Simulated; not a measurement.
Related cells compared by their band gap.

Cell A: BN (P6₃/mmc), 4 atoms in the cell, k-point mesh 18×18×6 on the run's own vectors.
```
CELL_PARAMETERS angstrom
      2.50645     0.00000     0.00000
     -1.25322     2.17065     0.00000
      0.00000     0.00000     6.61695
ATOMIC_POSITIONS crystal
  B  0.66667 0.33333 0.75000
  N  0.33333 0.66667 0.75000
  N  0.66667 0.33333 0.25000
  B  0.33333 0.66667 0.25000
```

Cell B: B8HN8 (P3m1), 17 atoms in the cell; this is a structure built by hand that this text hasn't matched to a measured one, k-point mesh 8×8×5 on the run's own vectors.
```yaml
crystal:
  lattice:
    - [5.02564, 0.00000, 0.00000]
    - [-2.51282, 4.35233, 0.00000]
    - [0.00000, 0.00000, 6.91279]
  atoms:
    - { symbol: B, position: [0.16732, 0.83268, 0.99279] }
    - { symbol: N, position: [0.49822, 0.99643, 0.99594] }
    - { symbol: N, position: [0.16667, 0.83333, 0.46123] }
    - { symbol: B, position: [0.49949, 0.99899, 0.45847] }
    - { symbol: B, position: [0.66535, 0.83268, 0.99279] }
    - { symbol: N, position: [0.00000, 0.00000, 0.98583] }
    - { symbol: N, position: [0.66666, 0.83333, 0.46123] }
    - { symbol: B, position: [0.00000, 0.00000, 0.46161] }
    - { symbol: B, position: [0.66667, 0.33333, 0.95974] }
    - { symbol: N, position: [0.00357, 0.50178, 0.99594] }
    - { symbol: N, position: [0.66667, 0.33333, 0.45678] }
    - { symbol: B, position: [0.00101, 0.50051, 0.45847] }
    - { symbol: B, position: [0.16732, 0.33465, 0.99279] }
    - { symbol: N, position: [0.49822, 0.50178, 0.99594] }
    - { symbol: N, position: [0.16667, 0.33334, 0.46123] }
    - { symbol: B, position: [0.49949, 0.50051, 0.45847] }
    - { symbol: H, position: [0.66667, 0.33333, 0.76919] }
```

Cell C: B3HN3 (Cmc2₁), 14 atoms in the cell; this is a structure built by hand that this text hasn't matched to a measured one, k-point mesh 10×10×4 on the run's own vectors.
```yaml
crystal:
  lattice:
    - [3.78388, -2.17947, 0.00000]
    - [-3.78388, -2.17947, 0.00000]
    - [0.00000, 0.00000, -6.84750]
  atoms:
    - { symbol: B, position: [0.69192, 0.69192, 0.02031] }
    - { symbol: N, position: [0.35958, 0.35958, 0.96750] }
    - { symbol: N, position: [0.64042, 0.64042, 0.46750] }
    - { symbol: B, position: [0.30808, 0.30808, 0.52031] }
    - { symbol: B, position: [0.36103, 0.02301, 0.98174] }
    - { symbol: N, position: [0.03101, 0.69397, 0.98744] }
    - { symbol: N, position: [0.30603, 0.96899, 0.48744] }
    - { symbol: B, position: [0.97699, 0.63897, 0.48174] }
    - { symbol: B, position: [0.02301, 0.36103, 0.98174] }
    - { symbol: N, position: [0.69397, 0.03101, 0.98744] }
    - { symbol: N, position: [0.96899, 0.30603, 0.48744] }
    - { symbol: B, position: [0.63897, 0.97699, 0.48174] }
    - { symbol: H, position: [0.64123, 0.64123, 0.22159] }
    - { symbol: H, position: [0.35877, 0.35877, 0.72159] }
```

Plane-wave PAW calculations with the program, its default PAW set, cutoff 420 eV, 500 eV for r2SCAN. The structures are at rest with PBE+D3(BJ); other levels are single points on them. Neutral cells; Fermi-Dirac smearing of at most 0.05 eV in the solids, energies taken to zero width. The lattices are those relaxed with PBE+D3(BJ), so at other levels the solids can be strained, which adds to the spread. Larger cells are relaxed on a coarser mesh till forces fall under 0.03 eV/Å, which some starts already meet. Cells are local rest points, mostly with their start's symmetry. A dispersion term ran beside these levels; it doesn't touch the electrons. Gaps are highest filled to lowest empty Kohn-Sham level on the run's k-point mesh, states of defects and surfaces included; edges off the mesh make the true gap smaller, and under 0.08 eV counts as none.

What does r2SCAN give for the band gap of each cell (eV)?


| cell | r2SCAN |
|---|---|
| A | 4.78 (indirect) |
| B | none |
| C | none |

With r2SCAN the value is lowest for B and C and highest for A. Each H adds one electron to BN's filled bands, and a half-filled band without spin polarisation is metallic. No starting moments were set in these runs, so a magnetic state with a gap may lie lower in B and C: "none" holds for the states found here, not surely for the ground states.

How do the other levels compare?


```
cell              PBE
----  ---------------
A     4.23 (indirect)
B                none
C                none
```

With PBE the value is lowest for B and C and highest for A.
